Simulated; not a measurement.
Consider Zn vacancy in zinc-blende ZnTe, charge state -2. The step: one Zn atom jumps into the vacancy from a nearby Zn site; the atom moves 4.22 Å along (0.00, 0.48, -0.48) of the unit cell; the moving atom starts with neighbours Te at 2.62, 2 Te at 2.70, Te at 2.72 Å and ends with Te at 2.62, Te at 2.69, Te at 2.70, Te at 2.72 Å. A PBE band (plane-wave PAW, one k-point at (0.250, 0.250, 0.250), 64 host sites, 31 SCF runs with any check of the saddle's order, static, no finite-size correction) gives a forward barrier of 1.29 eV. The saddle point's order was not checked, and it lies on a symmetry element of the cell, where a band can be held. The charge state is imposed; whether it is stable for some Fermi level was not computed. Forms of the defect that were not tried may lie lower.

Single points at the band's start and saddle point can refine it. Rough cost of one point, in units of the band's mean SCF on the same machine:

```tsv
Level	Cost of one point
PBE, a 2×2×2 k-point mesh shifted by half a step	about 4
r2SCAN at 500 eV, one k-point at (0.250, 0.250, 0.250)	under 2
```

### Question
Which of these move the barrier by more than 0.1 eV, and how far does each move it?

### Answer
Not one does. PBE, a 2×2×2 k-point mesh shifted by half a step: 0.00 eV; r2SCAN at 500 eV, one k-point at (0.250, 0.250, 0.250): +0.08 eV. Each functional is compared with PBE at the same k-points.

The program is a quantum-chemistry and plane-wave code.
